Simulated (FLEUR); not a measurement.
FLEUR run on NbRe (Cmmm, 2 atoms in the cell): self-consistent single point.

Method: LDA (Vosko-Wilk-Nusair), all-electron FLAPW (FLEUR), scalar-relativistic valence run with FLEUR.

The change in words: lattice scaled by 0.98. Reference geometry:
```
CELL_PARAMETERS angstrom
      1.58475    -2.24947     0.00000
      1.58475     2.24947     0.00000
      0.00000     0.00000     4.50583
ATOMIC_POSITIONS crystal
  Nb 0.00000 0.00000 0.00000
  Re 0.50000 0.50000 0.50000
```

Reference input (self-consistent single point, DFT, LDA (Vosko-Wilk-Nusair), all-electron FLAPW (FLEUR), scalar-relativistic valence): Kmax = 4.2 1/bohr; GmaxXC = 14.7 1/bohr; xcFunctional = vwn; jspins = 1; l_soc = F; mode = gauss; fermiSmearingEnergy = 0.00999582 Htr; mesh (inpgen div1-3) = 13 13 8; inpgen gamma flag = true; Gmax = 14.7 1/bohr; numbands = 0; maxIterBroyd = 40. This run's input differs from it in these lines:

```diff
@@ -3,6 +3,6 @@
 &input film=f /
-0.5759290635 -0.8174996720 0.0000000000
-0.5759290635 0.8174996720 0.0000000000
-0.0000000000 0.0000000000 1.6375040297
-5.1998510847
+0.5759290091 -0.8174997104 0.0000000000
+0.5759290091 0.8174997104 0.0000000000
+0.0000000000 0.0000000000 1.6375036760
+5.0958546100
 1.0 1.0 1.0
@@ -44,5 +44,5 @@
          <bravaisMatrix>
-            <row-1>    2.9947453655507297    -4.2508765561910939     0.0000000000000000</row-1>
-            <row-2>    2.9947453655507297     4.2508765561910939     0.0000000000000000</row-2>
-            <row-3>    0.0000000000000000     0.0000000000000000     8.5147771050361651</row-3>
+            <row-1>    2.9348504960549668    -4.1658596679155053     0.0000000000000000</row-1>
+            <row-2>    2.9348504960549668     4.1658596679155053     0.0000000000000000</row-2>
+            <row-3>    0.0000000000000000     0.0000000000000000     8.3444806562365450</row-3>
          </bravaisMatrix>
```

Output, abridged:

```
 Iteration:     1   Distance:      15.35863430 me/bohr^3
 Iteration:     2   Distance:      13.54635823 me/bohr^3
 Iteration:     3   Distance:      10.11697967 me/bohr^3
 Iteration:     4   Distance:       5.23244021 me/bohr^3
 Iteration:     5   Distance:       4.41615974 me/bohr^3
   [... 9 lines left out ...]
 Iteration:    15   Distance:       0.00008763 me/bohr^3
 Iteration:    16   Distance:       0.00007035 me/bohr^3
 Iteration:    17   Distance:       0.00001163 me/bohr^3
 Iteration:    18   Distance:       0.00000126 me/bohr^3
 Run finished successfully
 Stop message:
   Structural relaxation: Done

[file out, last iteration]
             iter=     19
[...]
          total density-effective poten   -3.5312381713E+04
          total charge density-energy d   -4.3871796987E+02
 Updated energy parameters for spin:           1
[...]
 fermi energy and band-weighting factors:

[...]
FERMIE:
          first approx. to ef    (T=0)  :   0.654238 htr   (energy of the highest occ. eigenvalue)
          number of occ. states  (T=0)  :       3433
          first approx. to seigv (T=0)  :  -9.116555 htr
          sum of weights of occ. states :  14.000000
          sum of semicore charge        :   0.000000 e
          fermi energy=   0.65359 har   work function= -17.78512 ev
          number of valence electrons=  28.00000
     band-weighting factor for spin=    1
   [... lines left out ...]
     k-point=  143
     k-point=  144
     k-point=  145
     k-point=  146
     k-point=  147
     k-point=  148
     k-point=  149
     k-point=  150
     k-point=  151
     k-point=  152
     k-point=  153
     k-point=  154
     k-point=  155
     k-point=  156
     k-point=  157
     k-point=  158
     k-point=  159
     k-point=  160
     k-point=  161
     k-point=  162
     k-point=  163
     k-point=  164
      0.000 0.000 0.
```

The run converged in 18 iterations. FLEUR gives forces in its relaxation mode, with a further iteration, so its stop message speaks of a relaxation. Against the reference run the total energy goes up by 1.8 meV/atom. This is the internal energy, without the smearing's entropy term. At so broad a smearing (0.01 Htr), a difference this small can depend on the smearing width, so its sign alone doesn't settle which cell is nearer equilibrium.

The starting cell comes from a database of computed structures (which also holds hypothetical and non-ambient phases and stackings), without a prior relaxation at this level. Its lattice was rescaled by a random factor within 2.5 % of one. For this run, on top of that: lattice scaled by 0.98. Spin polarisation is off. Values depend on the basis (sphere radii, cutoffs, local orbitals), which need not be converged.

Cost on one core of a shared machine: roughly 3 min.
